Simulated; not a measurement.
Fermi-surface figures of metals: Cu (Fm-3m) under several functionals (unnamed code without spin-orbit coupling). The PBE cell:

```
CELL_PARAMETERS angstrom
      0.00000     1.81404     1.81404
      1.81404     0.00000     1.81404
      1.81404     1.81404     0.00000
ATOMIC_POSITIONS crystal
  Cu 0.00000 0.00000 0.00000
```

```csv
Functional,cell relaxed with,volume (Å³/atom),density of states at the Fermi level per atom,Drude plasma energy,root-mean-square Fermi velocity,resistivity times mean free path
PBE,PBE,11.94,0.31 states/eV,8.9 eV,10.8 ×10⁵ m/s,6.7 ×10⁻¹⁶ Ω·m²
PBEsol,PBEsol,11.32,0.30 states/eV,9.1 eV,10.9 ×10⁵ m/s,6.5 ×10⁻¹⁶ Ω·m²
```

For the density of states at the Fermi level per atom, PBE gives 0.31 states/eV and PBEsol 0.30 states/eV: PBE lies 3 % above.

The PBE and PBEsol rows stand on cells whose volumes differ by 5.5 %, so the difference holds the effect of the cell as well as that of the functional.

Metals at this level; values at 300 K, both spins, means over directions. As a rough test of the mesh, the Fermi surface's area from every second k point differs by well under 1 %. The product of resistivity and mean free path takes one path for all states. Spin-orbit coupling is left out.
